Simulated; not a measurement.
Input:

```yaml
crystal:
  lattice:
    - [4.20680, 0.00000, 0.00000]
    - [0.00000, 4.20680, 0.00000]
    - [0.00000, 0.00000, 2.68197]
  atoms:
    - { symbol: Si, position: [0.00000, 0.00000, 0.00000] }
    - { symbol: Si, position: [0.50000, 0.50000, 0.50000] }
    - { symbol: O, position: [0.30637, 0.30637, 0.00000] }
    - { symbol: O, position: [0.19363, 0.80637, 0.50000] }
    - { symbol: O, position: [0.69363, 0.69363, 0.00000] }
    - { symbol: O, position: [0.80637, 0.19363, 0.50000] }
```

Level of theory: PBEsol, rigid bands (plane waves, PAW, scalar-relativistic). Condition of this run: hydrostatic pressure -2 GPa (the target of the relaxation). Geometry: cell and atoms relaxed with PBEsol, then loaded as said.

Problem. What conductivity effective mass do dilute holes have at 300 K?

Solution. 1.11 (x), 1.11 (y), 1.89 (z) mₑ.

Problem. Predict the electron conductivity mass (n e² τ/σ) at 300 K, by direction if it differs.

Solution. 0.48 (x), 0.48 (y), 0.38 (z) mₑ.

Problem. And the band gap?

Solution. 5.25 eV at this level; semilocal functionals usually fall short of the measured gap.

Rigid bands, one relaxation time for all states, no polarons. Spin-orbit coupling is left out; where it splits the top of the valence band it changes the hole mass and lowers the gap by about a third of the splitting.

SiO2 under load (space group P4_2/mnm) is not the form stable at room temperature and pressure; it is a metastable, high-pressure, high- or low-temperature or hypothetical form.
